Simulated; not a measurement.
# W2C: isotropic strain +1.04 %

Take W₂C (space group P-3m1, No. 164; a = 3.042 Å, c = 4.647 Å) as the base.

It is then changed as follows: every lattice vector is stretched by 1.04 %; the atoms relax in the strained cell.

Calculations: plane-wave PAW DFT at the r2SCAN+rVV10 level (unnamed code 500 eV), spin-orbit coupling left out. Γ-centred 18×18×10 mesh, Fermi–Dirac width 0.05 eV.

```csv
quantity,base,changed,shift
volume per atom,12.41 Å³,12.80 Å³,+0.39 Å³
shortest interatomic distance,2.117 Å,2.134 Å,+0.017 Å
energy relative to the base (free energy F),0 meV/atom,+12 meV/atom,+12 meV/atom
"pressure (mean of the normal stresses, compression positive)",0.0 GPa,-9.8 GPa,-9.8 GPa
band gap,zero,zero,–
```

Stability against distortions was not tested. All final runs are without spin polarisation.
